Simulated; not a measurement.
A computed series for AgI: response to strain

Consider AgI in the rock salt structure (space group Fm-3m, No. 225; a = 6.158 Å; a model cell, its experimental status unchecked). Axes: x, y, z lie along the cube axes.

Strains are applied to the cell and any free atomic positions relax; under biaxial strain the out-of-plane vector relaxes too.

Calculations: PBE (plane waves to 420 eV, PAW, no spin-orbit coupling).

Notes on the quantities. pressure: mean of the normal stresses, compression positive.

```csv
variant,pressure,volume per atom,band gap
base,0.00 GPa,29.19 Å³,0.72 eV
"biaxial strain −2.20 %, plane normal [001], relaxed out of plane",0.87 GPa,28.66 Å³,0.48 eV
"biaxial strain −0.66 %, plane normal [001], relaxed out of plane",0.22 GPa,29.02 Å³,0.65 eV
"biaxial strain +3.76 %, plane normal [111], relaxed out of plane",-0.99 GPa,30.09 Å³,?
"biaxial strain +4.42 %, plane normal [111], relaxed out of plane",-1.16 GPa,30.24 Å³,0.79 eV
isotropic strain −4.02 %,5.96 GPa,25.81 Å³,0.38 eV
isotropic strain −0.70 %,?,28.58 Å³,0.67 eV
isotropic strain +3.29 %,-2.58 GPa,32.17 Å³,0.93 eV
tensor shear ε_xy = −2.03 %,0.01 GPa,29.18 Å³,0.70 eV
tensor shear ε_yz = −1.17 %,0.00 GPa,29.19 Å³,0.71 eV
```

Q: Complete the table.

A: 
- biaxial strain +3.76 %, plane normal [111], relaxed out of plane, band gap: 0.78 eV
- isotropic strain −0.70 %, pressure: 0.77 GPa

With I present, leaving out spin-orbit coupling can change the band edges. No phonon test of stability was made. This is not the structure that AgI has at room temperature and ambient pressure.

The program is an electronic-structure code.
